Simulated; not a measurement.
## TiC: response to strain

Base system: TiC in the rock salt structure (space group Fm-3m, No. 225; a = 4.333 Å; relaxed with 0.1 eV smearing). Axes: x, y, z lie along the cube axes.

Strains are applied to the cell and any free atomic positions relax; under biaxial strain the out-of-plane vector relaxes too; under stress the whole cell relaxes.

Method: PBE, PAW, 420 eV (spin-orbit coupling left out), earlier PAW set.

Notes on the quantities. energy relative to the base: free energy F; pressure: mean of the normal stresses, compression positive.

```json
[
 {"change": "base", "energy relative to the base": "0 meV/atom", "shortest interatomic distance": "4.094 bohr", "pressure": "0.0 GPa", "space group": "Fm-3m (No. 225)"},
 {"change": "biaxial strain −0.68 %, plane normal [001], relaxed out of plane", "energy relative to the base": "+1.7 meV/atom", "shortest interatomic distance": "4.066 bohr", "pressure": "2.7 GPa", "space group": "I4/mmm (No. 139)"},
 {"change": "isotropic strain +4.16 %", "energy relative to the base": "+109 meV/atom", "shortest interatomic distance": "4.264 bohr", "pressure": "-23.9 GPa", "space group": "Fm-3m (No. 225)"},
 {"change": "uniaxial strain ε_yy = +1.39 %", "energy relative to the base": "[?]", "shortest interatomic distance": "4.094 bohr", "pressure": "[?]", "space group": "I4/mmm (No. 139)"},
 {"change": "uniaxial stress, 3 GPa tension along z", "energy relative to the base": "+0.7 meV/atom", "shortest interatomic distance": "4.089 bohr", "pressure": "–", "space group": "I4/mmm (No. 139)"}
]
```

### Question
What belongs in the blanks?

### Answer

- uniaxial strain ε_yy = +1.39 %, energy relative to the base: +3.0 meV/atom
- uniaxial strain ε_yy = +1.39 %, pressure: -3.3 GPa

Stability under load was not tested beyond the relaxation. The final runs are not spin-polarised.
